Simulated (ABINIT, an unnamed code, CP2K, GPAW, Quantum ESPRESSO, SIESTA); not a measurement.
## SrAlSi (P-6m2, 3 atoms in the cell) computed with different codes at matched settings

Self-consistent single point.

```
CELL_PARAMETERS angstrom
      4.24978     0.00000     0.00000
     -2.12489     3.68042     0.00000
      0.00000     0.00000     4.77950
ATOMIC_POSITIONS crystal
  Sr 0.00000 0.00000 0.00000
  Al 0.66667 0.33333 0.50000
  Si 0.33333 0.66667 0.50000
```

All programs got the same cell, k-point mesh and kind of occupations (in the unnamed code's words: kpoints.mp_grid.grid = 6 6 5; scf.occupations.method = gaussian; scf.occupations.width = 0.0073 Ry); potentials, basis and cutoffs are each program's usual ones.

```json
[
 {"code": "unnamed code", "model": "PBEsol, PAW files made with PBE", "pressure (GPa)": "-1.34", "k-points": "21", "cutoff": "default"},
 {"code": "SIESTA", "model": "GGA PBEsol, numerical atomic orbitals DZP, PseudoDojo PBEsol standard norm-conserving potentials (rewritten from UPF to PSML)", "pressure (GPa)": "3.30", "k-points": "96", "cutoff": "grid 400 Ry"},
 {"code": "CP2K", "model": "PBEsol, GPW, DZVP-MOLOPT-SR-GTH basis, GTH-PBE potentials (GTH_POTENTIALS)", "pressure (GPa)": "-0.53", "k-points": "92", "cutoff": "grid 500 Ry"},
 {"code": "Quantum ESPRESSO", "model": "PBEsol, PseudoDojo standard norm-conserving (PBESOL) pseudopotentials", "pressure (GPa)": "-1.39", "k-points": "21", "cutoff": "70 Ry"},
 {"code": "ABINIT", "model": "PBEsol, norm-conserving pseudopotentials (PseudoDojo nc-sr-04 PBEsol standard)", "pressure (GPa)": "-1.39", "k-points": "21", "cutoff": "34 Ha"},
 {"code": "GPAW", "model": "PBEsol, GPAW PAW datasets PBEsol (made by gpaw-setup)", "pressure (GPa)": "-1.11", "k-points": "21", "cutoff": "600 eV"}
]
```

The spread over the programs that give each value: pressure within 4.69 GPa.

The starting cell comes from a database of computed structures (which also holds hypothetical and non-ambient phases and stackings), without a prior relaxation at this level.

**Question.** Why do the programs differ, and what cannot be compared?

**Answer.** Differences of this kind can come from the potentials, where these differ, and from what each basis and cutoff leave unconverged. The zero of total energies and Fermi levels follows the potentials and each program's conventions, so they are not compared here. SIESTA and CP2K use small atom-centred bases, whose incompleteness enters pressures, forces and empty levels differently from a plane-wave cutoff. The unnamed code's pressure is given at a fixed set of plane waves, as the other plane-wave codes print theirs. The unnamed code's smearing width was typed in Ry to four decimals, so it matches the others to a few per cent. The programs reduce the same mesh by symmetry to different extents, which changes the work and not the result. In the pressure, SIESTA (by 4.67) lies more than 1 GPa from the median of the plane-wave programs.

Left out of this page: Elk and FLEUR (not drawn, or without a comparable value).

The unnamed code is a first-principles code.

Keys are those of the unnamed code.
